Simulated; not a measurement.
Start of a relaxation of bcc Co (0 0 1) on tetragonal BaTiO3 (0 0 1) (film strained to the substrate, started from cuts of the bulks and a machine-learned relaxation, in which the Co, cut as bcc, has already left the bcc sites by sideways shifts of its atom rows; slabs Ba4Ti4O12 and Co16, which can lie off the formulas; started ferromagnetic), prepared with a machine-learned potential:

```xyz
36
Lattice="3.9857 0.0000 0.0656 0.0000 3.9857 -0.0275 2.4884 0.4564 29.9466" Properties=species:S:1:pos:R:3 pbc="T T T"
Ba     4.4847     3.8131     3.2019
Ti     2.5604     1.7921     1.1670
O      2.5055     1.8165     3.0109
O      2.5730     3.7616     0.9922
O      4.5485     1.7498     1.0215
Ba     4.3759     3.8642     7.4199
Ti     2.4135     1.8459     5.3618
O      2.3877     1.8778     7.1974
O      2.4477     3.8537     5.1543
O      4.4472     1.8582     5.2003
Ba     4.3205     3.8878    11.6073
Ti     2.3712     1.8645     9.5723
O      2.3105     1.9043    11.4190
O      2.3248     3.9097     9.3765
O      4.3118     1.9101     9.4243
Ba     4.2968     3.9078    15.8396
Ti     2.3304     1.9041    13.7547
O      2.2572     1.9211    15.5839
O      2.2742     3.9040    13.5970
O      4.2622     1.9104    13.6436
Co     5.2098     3.8709    20.8386
Co     3.6853     1.8748    20.8267
Co     1.7143     1.8678    19.5316
Co     3.2339     3.8585    19.5379
Co     5.1750     3.8957    23.5063
Co     3.6356     1.8947    23.4972
Co     5.6573     1.8905    22.2122
Co     3.1972     3.8773    22.1580
Co     5.1372     3.9283    26.1649
Co     3.5698     1.9251    26.1568
Co     5.5987     1.9195    24.8592
Co     3.1626     3.9018    24.8047
Co     5.1113     3.9750    28.8772
Co     3.4646     1.9712    28.8739
Co     5.5083     1.9611    27.5526
Co     3.1319     3.9439    27.5090
```
Starting moments (μB, in the order of the record's atoms Ba Ti O O O Ba Ti O O O Ba Ti O O O Ba Ti O O O Co Co Co Co Co Co Co Co Co Co Co Co Co Co Co Co): 0.0 0.0 0.0 0.0 0.0 0.0 0.0 0.0 0.0 0.0 0.0 0.0 0.0 0.0 0.0 0.0 0.0 0.0 0.0 0.0 1.8 1.8 1.8 1.8 1.8 1.8 1.8 1.8 1.8 1.8 1.8 1.8 1.8 1.8 1.8 1.8.

Method: PBE (plane waves to 420 eV, PAW). Scalar-relativistic, without spin–orbit coupling. Its k-point mesh 8×8×1, Fermi–Dirac width 0.05 eV.

Held fixed: cell quantities a, b, gamma; free forces relaxed under 0.04 eV/Å.

Q: What does it relax into, and how much energy is released?

A: The energy falls by 0.447 eV, and the end has space group P1.

```xyz
36
Lattice="3.9852 0.0003 0.0922 0.0005 3.9855 -0.0520 2.6996 0.2679 29.2439" Properties=species:S:1:pos:R:3 pbc="T T T"
Ba     4.6163     3.6854     3.1157
Ti     2.6808     1.6707     1.0854
O      2.6349     1.7006     2.9445
O      2.6561     3.6624     0.9265
O      4.6616     1.6693     0.9975
Ba     4.5059     3.7146     7.2723
Ti     2.5230     1.6682     5.2479
O      2.5261     1.7500     7.0918
O      2.6013     3.7524     5.0566
O      4.6059     1.7471     5.1285
Ba     4.4426     3.7540    11.4428
Ti     2.5234     1.7043     9.4168
O      2.4259     1.7871    11.2535
O      2.4475     3.7925     9.2208
O      4.4288     1.7869     9.2938
Ba     4.3743     3.7966    15.6255
Ti     2.4299     1.7655    13.6024
O      2.3325     1.8306    15.4064
O      2.3705     3.8145    13.4190
O      4.3572     1.8171    13.4921
Co     5.3079     3.7952    20.1485
Co     3.8167     1.8008    20.1428
Co     1.8718     1.7849    18.8124
Co     3.3231     3.7782    18.8836
Co     5.2569     3.8310    22.8573
Co     3.7406     1.8358    22.8506
Co     5.7611     1.8203    21.5571
Co     3.2949     3.8113    21.4861
Co     5.2217     3.8671    25.5359
Co     3.6459     1.8705    25.5264
Co     5.6922     1.8563    24.2321
Co     3.2435     3.8459    24.1553
Co     5.2299     3.9035    28.2571
Co     3.5124     1.9077    28.2409
Co     5.5798     1.8932    26.9537
Co     3.2302     3.8818    26.8747
```
Starting moments (μB, in the order of the record's atoms Ba Ti O O O Ba Ti O O O Ba Ti O O O Ba Ti O O O Co Co Co Co Co Co Co Co Co Co Co Co Co Co Co Co): 0.0 0.0 0.0 0.0 0.0 0.0 0.0 0.0 0.0 0.0 0.0 0.0 0.0 0.0 0.0 0.0 0.0 0.0 0.0 0.0 1.8 1.8 1.8 1.8 1.8 1.8 1.8 1.8 1.8 1.8 1.8 1.8 1.8 1.8 1.8 1.8.
